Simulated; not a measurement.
# How far PBE and r2SCAN part for Mg2Si, biaxial strain −2.74 %, plane normal [111], relaxed out of plane

The parent structure is Mg₂Si (space group Fm-3m, No. 225; a = 6.3644 Å). Axes: x, y, z lie along the cube axes.

(Cell as relaxed with PBE.)

Levels (PAW, earlier PAW set): PBE (420 eV, no SOC); r2SCAN (500 eV, no spin-orbit coupling).

Each level relaxes its own structure.

| base | PBE | r2SCAN |
|---|---|---|
| volume per atom | 21.48 Å³ | 21.23 Å³ |
| lattice parameter a | 6.364 Å | 6.340 Å |
| band gap | 0.22 eV | 0.45 eV |

Now apply this change: compressive biaxial strain of 2.74 % in the plane normal to [111], as in epitaxy on a mismatched substrate; the out-of-plane cell vector and the atoms relax.

```json
[
 {"quantity": "energy relative to the base (free energy F)", "PBE": "+14 meV/atom", "r2SCAN": "+15 meV/atom"},
 {"quantity": "shortest interatomic distance", "PBE": "2.698 Å", "r2SCAN": "2.686 Å"},
 {"quantity": "band gap", "PBE": "zero", "r2SCAN": "0.25 eV"}
]
```

PBE's energy relative to the base lies 1.3 meV/atom below r2SCAN's; PBE's shortest interatomic distance lies 0.012 Å above r2SCAN's (0.4 %); they disagree on the band gap. Neither level is exact; r2SCAN is the comparison here, not a measurement.

No phonon test of stability was made. The final runs are not spin-polarised. A zero or small gap of Mg2Si and Mg2Si under biaxial strain −2.74 %, plane normal [111], relaxed out of plane can be the functional's error rather than a property of the material.
